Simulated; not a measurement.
The work function (top / bottom face where they differ) in a series of structures.

Cell A: a slab of Rh (fcc, Fm-3m) cut along (111), 5 atoms, hexagonal cell of 2.71 Å (6.4 Å²), symmetry P-3m1 within 0.02 Å, 8.8 Å thick under 16 Å of vacuum, in-plane vectors held at the crystal's; planes from bottom to top: Rh × 5; all atoms within 0.5 Å of the crystal's sites, in a cell too small to show a reconstruction; spin state with PBE: run without spin, k-point mesh 20×20×1.
```
Rh
1.0
    2.70970     0.00000     0.00000
    1.35485     2.34667     0.00000
    0.00000     0.00000    24.84985
Rh
5
Direct
  0.33333   0.33333   0.32381
  0.66667   0.66667   0.41119
  0.00000   0.00000   0.50000
  0.33333   0.33333   0.58881
  0.66667   0.66667   0.67619
```

Cell B: a stack of composition Ta6Rh20N6 built on Rh (fcc, Fm-3m) (111), with 20 atoms on that crystal's sites, 32 atoms, hexagonal cell of 5.42 Å (25.4 Å²), symmetry P1 within 0.02 Å, 14.6 Å thick under 17 Å of vacuum, in-plane vectors held at the crystal's, which may strain the added film; planes from bottom to top: Rh4 × 5 | Ta3 | N3 | Ta3 | N3; spin state with PBE: run without spin, k-point mesh 8×8×1.
```yaml
crystal:
  lattice:
    - [5.41940, 0.00000, 0.00000]
    - [2.70970, 4.69334, 0.00000]
    - [0.00000, 0.00000, 31.52549]
  atoms:
    - { symbol: Rh, position: [0.50055, 0.49204, 0.26217] }
    - { symbol: Rh, position: [0.33433, 0.32477, 0.33071] }
    - { symbol: Rh, position: [0.16637, 0.15945, 0.40047] }
    - { symbol: Rh, position: [0.50718, 0.48519, 0.47069] }
    - { symbol: Rh, position: [0.33408, 0.32228, 0.54588] }
    - { symbol: Rh, position: [0.50142, 0.99121, 0.26214] }
    - { symbol: Rh, position: [0.33448, 0.82503, 0.33102] }
    - { symbol: Rh, position: [0.16828, 0.65839, 0.40055] }
    - { symbol: Rh, position: [0.49430, 0.99197, 0.47062] }
    - { symbol: Rh, position: [0.33105, 0.80822, 0.54197] }
    - { symbol: Rh, position: [0.00071, 0.49124, 0.26213] }
    - { symbol: Rh, position: [0.83406, 0.32508, 0.33100] }
    - { symbol: Rh, position: [0.66718, 0.15756, 0.40049] }
    - { symbol: Rh, position: [0.00067, 0.49898, 0.47075] }
    - { symbol: Rh, position: [0.84995, 0.32181, 0.54205] }
    - { symbol: Rh, position: [0.00087, 0.99155, 0.26223] }
    - { symbol: Rh, position: [0.83456, 0.82447, 0.33097] }
    - { symbol: Rh, position: [0.66740, 0.65850, 0.40062] }
    - { symbol: Rh, position: [0.00057, 0.99252, 0.47094] }
    - { symbol: Rh, position: [0.81718, 0.84217, 0.54281] }
    - { symbol: N, position: [0.66267, 0.64549, 0.65324] }
    - { symbol: N, position: [0.66803, 0.32009, 0.72632] }
    - { symbol: Ta, position: [0.65572, 0.32481, 0.61307] }
    - { symbol: Ta, position: [0.66587, 0.99016, 0.68932] }
    - { symbol: N, position: [0.31458, 0.34140, 0.65605] }
    - { symbol: N, position: [0.33579, 0.98801, 0.72633] }
    - { symbol: Ta, position: [0.33252, 0.99951, 0.61312] }
    - { symbol: Ta, position: [0.33559, 0.65127, 0.70154] }
    - { symbol: N, position: [0.01020, 0.99336, 0.65307] }
    - { symbol: N, position: [0.99700, 0.65906, 0.72637] }
    - { symbol: Ta, position: [0.00537, 0.64969, 0.61316] }
    - { symbol: Ta, position: [0.00478, 0.32066, 0.70155] }
```

All numbers come from an electronic-structure code, plane waves with PAW, its PAW set soft_1, cutoff 420 eV, 500 eV for r2SCAN. The structures are at rest with PBE, within the held lattices; other levels are single points on them. Neutral cells; Fermi-Dirac smearing of at most 0.10 eV in the solids, energies taken to zero width. The lattices are those relaxed with PBE or held as stated, so at other levels the solids can be strained, which adds to the spread. Larger cells are relaxed from a start prepared with the learned potential CHGNet, on a coarser mesh till forces fall under 0.03 eV/Å, which some starts already meet. Cells are local rest points, mostly with their start's symmetry. Spin-orbit coupling is left out. No Hubbard U is applied. No correction for cell size. A dispersion term ran beside these levels; it doesn't touch the electrons. Vacuum level less Fermi level; the slabs are metallic.

**Question.** Give the work function (top / bottom face where they differ) (eV) at the level PBE, cell by cell.

**Answer.** 
| system | PBE |
|---|---|
| A | 5.16 |
| B | 5.51 / 5.15 |

With PBE the top face's value of B exceeds that of A by 0.35 eV.

**Question.** And at the other levels?

**Answer.** 
```csv
cell,r2SCAN
A,5.15
B,5.56 / 5.14
```

With r2SCAN the top face's value of B exceeds that of A by 0.41 eV.
